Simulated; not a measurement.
The reference is BeSe in the zinc blende structure (space group F-43m, No. 216; a = 5.1289 Å).

Modification: an isotropic linear strain of +1.28 %, atoms relaxed at fixed cell.

Levels (PAW): PBEsol (420 eV, spin-orbit coupling left out); r2SCAN (500 eV, without spin-orbit coupling); HSE06 (420 eV, no SOC).

One geometry, relaxed with PBEsol, under each level:

Notes on the quantities. hole mass: degenerate bands, along [100].

```csv
level,band gap,lowest conduction level above the VBM at special points,electron mass,hole mass,pressure
PBEsol,2.55 eV,X 2.55 eV; K 3.67 eV; U 3.67 eV; Γ 4.01 eV,"0.86 mₑ along k, 0.27 mₑ across (at X)","0.23, 0.48, 0.48 mₑ (at Γ)",-2.82 GPa
r2SCAN,3.16 eV,X 3.16 eV; K 4.28 eV; U 4.28 eV; Γ 4.89 eV,"0.85 mₑ along k, 0.27 mₑ across (at X)","0.25, 0.49, 0.49 mₑ (at Γ)",-1.45 GPa
HSE06,3.53 eV,X 3.53 eV; K 4.68 eV; U 4.68 eV; Γ 5.23 eV,–,–,–
```

Single points use the geometry relaxed with PBEsol. Their cutoffs differ, which shifts pressures a little. HSE06 was sampled on its mesh, a few special points and the semilocal edge points, so its gap is an upper bound. Effective masses come from finite differences of ±0.01 Å⁻¹. Along k means along the line from Γ to the band edge. Stability against distortions was not tested.
